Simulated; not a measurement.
A computed series for Be: element substitutions

The parent structure is Be in the hcp (Mg type) structure (space group P6_3/mmc, No. 194; a = 2.257 Å, c = 3.553 Å).

Each row replaces one element on all its sites; cell and atoms are relaxed.

Level of theory: PBEsol (PAW; 420 eV plane waves; no SOC).

For the base:

```
Quantity              Result
-------------------  -------
Lattice parameter a  2.257 Å
```

### Question
The aim is a lattice parameter a between 4.236 Å and 4.510 Å. Which of these changes reaches it?
A) Be → Lu
B) Be → Al
C) Be → Ba
D) Be → Zn

### Answer
C, Be → Ba. It gives 4.341 Å; Be → Lu gives 3.445 Å; Be → Al gives 2.827 Å; Be → Zn gives 2.636 Å. Changes not listed may reach it too

Whether these cells are dynamically stable was not tested. Ba is bcc at ambient pressure; its hcp form is known under high pressure, while the cell here is relaxed at zero pressure. For Al in this form, whether it has been made was not checked. This is not the structure that Al has at room temperature and ambient pressure.
